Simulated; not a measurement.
Input and output of a self-consistent single point for LiF (Fm-3m, 2 atoms in the cell) (unnamed code).

Computed with PBE, PAW files (plane waves; the unnamed code).

The change in words: lattice scaled by 0.98. Reference geometry:
```yaml
crystal:
  lattice:
    - [0.00000, 2.01803, 2.01803]
    - [2.01803, 0.00000, 2.01803]
    - [2.01803, 2.01803, 0.00000]
  atoms:
    - { symbol: Li, position: [0.00000, 0.00000, 0.00000] }
    - { symbol: F, position: [0.50000, 0.50000, 0.50000] }
```

Reference input (self-consistent single point, DFT, PBE, plane waves, PAW files): basis.ecutwfc = 420 eV; kpoints.mp_grid.grid = 9 9 9; hamiltonian.xc = pbe; hamiltonian.pseudopotentials = {kind: paw} (the program's default PAW files); scf.occupations.method = fixed. This run's input differs from it in these lines:

```diff
@@ -2,5 +2,5 @@
   lattice:
-    - [0.00000000, 2.01803100, 2.01803100]
-    - [2.01803100, 0.00000000, 2.01803100]
-    - [2.01803100, 2.01803100, 0.00000000]
+    - [0.00000000, 1.97767000, 1.97767000]
+    - [1.97767000, 0.00000000, 1.97767000]
+    - [1.97767000, 1.97767000, 0.00000000]
   atoms:
```

Output, abridged:

```
SCF iter   1: F=—  HF=-1016.032083 eV  |F-HF|=—  |Δ(HF+E_count)|=         —  Δρ=6.02e-2  dr2=2.88e-1  ethr=3.10e-3  ⟨swp⟩=3.9  Hψ=1719  notcnv=0  defer=63
all-band conjugate gradients solve this SCF's bands
preconditioner: auto → none
SCF iter   2: F=—  HF=-1016.114865 eV  |F-HF|=—  |Δ(HF+E_count)|=   8.28e-2  Δρ=3.17e-2  dr2=7.49e-2  ethr=2.88e-3  ⟨swp⟩=2.0  Hψ=674  notcnv=0  defer=61
SCF iter   3: F=—  HF=-1016.158115 eV  |F-HF|=—  |Δ(HF+E_count)|=   4.33e-2  Δρ=2.00e-2  dr2=3.11e-2  ethr=7.49e-4  ⟨swp⟩=2.0  Hψ=530  notcnv=0  defer=66
SCF iter   4: F=—  HF=-1016.149855 eV  |F-HF|=—  |Δ(HF+E_count)|=   8.26e-3  Δρ=1.39e-3  dr2=1.43e-4  ethr=3.11e-4  ⟨swp⟩=2.3  Hψ=486  notcnv=0  defer=68
SCF iter   5: F=—  HF=-1016.150036 eV  |F-HF|=—  |Δ(HF+E_count)|=   1.80e-4  Δρ=1.35e-4  dr2=1.78e-6  ethr=1.43e-6  ⟨swp⟩=2.5  Hψ=530  notcnv=0  defer=68
SCF iter   6: F=—  HF=-1016.149989 eV  |F-HF|=—  |Δ(HF+E_count)|=   4.70e-5  Δρ=1.30e-5  dr2=1.21e-8  ethr=1.00e-9  ⟨swp⟩=5.1  Hψ=1594  notcnv=0
SCF iter   7: F=-1016.149989 eV  HF=-1016.149989 eV  |F-HF|=8.32e-10  |Δ(HF+E_count)|=   2.00e-8  Δρ=2.38e-6  dr2=2.84e-10  ethr=1.21e-10  ⟨swp⟩=2.0  Hψ=1230  notcnv=0
SCF 1 converged in 7 iterations: F = -1016.149989 eV  dr2 = 2.84e-10
Free energy (F): -1016.149989 eV
Internal energy: -1016.149989 eV  (E = F + TS)
E sigma→0 (E₀):  -1016.149989 eV
Fermi energy:    1.415443 eV
--- Forces (eV/Å), atoms counted from 1 ---
  atom   1  Li    -0.00000000    -0.00000000    -0.00000000
  atom   2  F      0.00000000    -0.00000000     0.00000000
--- Stress (GPa, compression-positive) ---
        6.666230       0.000000       0.000000
        0.000000       6.666230       0.000000
       -0.000000       0.000000       6.666230
  P = ⅓ Tr σ = 6.6662 GPa (66.662 kbar)
  The stress holds the Pulay correction. Without it, at fixed plane waves, as pw.x and ABINIT print it: P = 6.2390 GPa
```

The run converged in 7 iterations. Against the reference run the free energy rises by 12.2 meV/atom, the pressure goes from 1.62 to 6.67 GPa and the gap on the mesh goes from 9.042 to 9.597 eV.

The starting cell comes from a database of computed structures (which also holds hypothetical and non-ambient phases and stackings), without a prior relaxation at this level. Its lattice was rescaled by a random factor within 2.5 % of one. For this run, on top of that: lattice scaled by 0.98. With a pressure of about 7 GPa the cell is away from its equilibrium volume at this level. The unnamed code's pressure includes its estimate of the finite-basis (Pulay) stress.

Keys are those of the unnamed code.
